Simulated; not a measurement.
CdSe in the wurtzite type, held in plane at the (0001) lattices named and relaxed along the normal at PBE; compressive side. Left out are strains over 5 %, unequal in-plane strains and gaps under 0.1 eV.

Levels used, each named beside its values: PBE (plane waves to 420 eV, PAW); HSE06 with spin-orbit coupling (plane waves to 420 eV, PAW). Geometries and values that name no level are of the first. Values not marked SOC have no spin–orbit coupling; PBE gaps are too small against experiment. HSE06 ran on meshes of its own (6×6×3); its edges and gaps are taken over the mesh and over extra points off it, mostly where PBE has its edges.

```csv
in-plane lattice of,in-plane strain (%),HSE06+SOC gap (eV)
CdS,-4.260,1.20
CdSe -3 %,-3.000,1.26
MgSe,-2.870,1.27
CdSe -2 %,-2.000,withheld
CdS +3 %,-1.380,1.31
```

Fit y = a + b x to the rows shown by least squares, with x the second column and y the third, and predict the withheld row.

The fit gives a = 1.369 and b = 0.0379, with a root-mean-square miss of 0.007 on the rows shown. At x = -2.000 it predicts 1.29; the run gives 1.30, a miss of -0.01.
